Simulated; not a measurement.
Ca3GeO, pressure series

Base system: Ca3GeO in the anti-perovskite structure (space group Pm-3m, No. 221).

```yaml
crystal:
  lattice:
    - [4.67028, 0.00000, 0.00000]
    - [0.00000, 4.67028, 0.00000]
    - [0.00000, 0.00000, 4.67028]
  atoms:
    - { symbol: Ca, position: [0.50000, 0.50000, 0.00000] }
    - { symbol: Ca, position: [0.00000, 0.50000, 0.50000] }
    - { symbol: Ca, position: [0.50000, 0.00000, 0.50000] }
    - { symbol: Ge, position: [0.00000, 0.00000, 0.00000] }
    - { symbol: O, position: [0.50000, 0.50000, 0.50000] }
```

Cell and atoms are relaxed at each pressure.

Calculations: PBEsol (PAW; 420 eV plane waves; scalar-relativistic without spin-orbit coupling).

```
case              shortest interatomic distance     density
----------------  -----------------------------  ----------
base                                    2.335 Å  3.40 g/cm³
pressure −2 GPa                         2.362 Å  (withheld)
pressure −1 GPa                         2.348 Å  3.35 g/cm³
pressure 0.3 GPa                        2.331 Å  3.42 g/cm³
pressure 0.7 GPa                        2.327 Å  3.44 g/cm³
pressure 1.5 GPa                     (withheld)  3.48 g/cm³
pressure 3 GPa                          2.302 Å  3.56 g/cm³
pressure 5 GPa                          2.282 Å  3.65 g/cm³
pressure 7.5 GPa                        2.261 Å  3.75 g/cm³
pressure 10 GPa                         2.242 Å  3.85 g/cm³
```

**Question.** Some entries are withheld; estimate them.

**Answer.** 
- pressure −2 GPa, density: 3.29 g/cm³
- pressure 1.5 GPa, shortest interatomic distance: 2.318 Å

Load acts through the strain it causes; cell and atoms are relaxed under it. No phonon test of stability was made. Competing high-pressure phases were not computed. All final runs are without spin polarisation.
